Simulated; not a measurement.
**HfO2, alloy series**

Start from HfO2 (space group P4_2/nmc, No. 137; a = 3.577 Å, c = 5.203 Å).

The other end (x = 1) is ZrO2 (space group P4_2/nmc, No. 137): 11.30 Å³/atom, gap 4.60 eV; this end may not be an ambient phase.

Zr replaces a fraction x of Hf; each row is one arrangement (x, atoms in the cell, starting space group or random), fully relaxed.

The values are results of DFT with r2SCAN, PAW potentials and a 500 eV plane-wave cutoff, no spin-orbit coupling, not measurements.

```json
[
 {"Zr fraction x": "0", "volume per atom (Å³/atom)": "11.093"},
 {"Zr fraction x": "0.25 (P-42m, 12 atoms)", "volume per atom (Å³/atom)": "11.145"},
 {"Zr fraction x": "0.25 (P-4m2, 12 atoms)", "volume per atom (Å³/atom)": "11.145"},
 {"Zr fraction x": "0.25 (Pmm2, 12 atoms)", "volume per atom (Å³/atom)": "11.145"},
 {"Zr fraction x": "0.5 (Pban, 12 atoms)", "volume per atom (Å³/atom)": "?"},
 {"Zr fraction x": "0.75 (Pmm2, 12 atoms)", "volume per atom (Å³/atom)": "11.248"},
 {"Zr fraction x": "0.75 (P-4m2, 12 atoms)", "volume per atom (Å³/atom)": "11.249"},
 {"Zr fraction x": "0.75 (Amm2, 12 atoms)", "volume per atom (Å³/atom)": "11.248"},
 {"Zr fraction x": "1", "volume per atom (Å³/atom)": "11.301"}
]
```

Fit V(x) = (1 − x) V(0) + x V(1) − b x(1 − x) with the ends held (b = 0 is Vegard's rule) to the rows shown and predict the withheld row.

Least squares on the printed values gives b = 0.00 Å³/atom, against 11.197 Å³/atom from the straight line alone (largest residual 0.001 Å³/atom); this predicts 11.197 Å³/atom, and the run gives 11.197 Å³/atom, in agreement.

These are small ordered cells, not random alloys; other orderings at the same x differ. With Hf present, leaving out spin-orbit coupling can change the band edges. No phonon test of stability was made. This is not the structure that HfO2 has at room temperature and ambient pressure. This is not the structure that ZrO2 has at room temperature and ambient pressure.
